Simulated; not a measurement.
**What pressure 0.7 GPa does to V2O3**

The reference is V2O3 in the corundum structure (space group R-3c, No. 167; a = 4.775 Å, c = 14.229 Å (hexagonal axes); ferromagnetic).

Modification: a hydrostatic pressure of 0.7 GPa.

Level of theory: PBEsol, PAW, 420 eV (spin-orbit coupling left out). k-mesh 12×12×12 (Γ-centred); smearing 0.05 eV (Fermi–Dirac).

The density goes up by 0.01 g/cm³, from 5.32 g/cm³ to 5.33 g/cm³ and the lattice parameter a falls by 0.52 pm, from 477.5 pm to 476.9 pm. The enthalpy H = E + PV relative to the base's energy is +0.04 eV/atom and the band gap remains zero. The magnetic state remains ferromagnetic and the largest site moment is nearly the same (0.80 μB against 0.79 μB).

Cost of the whole job for the changed cell (relaxation, final SCF and bands): around 12 core-minutes (rough).

The magnetic state is the one reached from the starting moments; the real material's order can differ, and small cells can't hold many antiferromagnetic ones. Load acts through the strain it causes; cell and atoms are relaxed under it. Stability against distortions was not tested. No Hubbard U is applied, and correlation can decide whether such a compound is a metal. The base started in P-1 and relaxed to R-3c at this level.
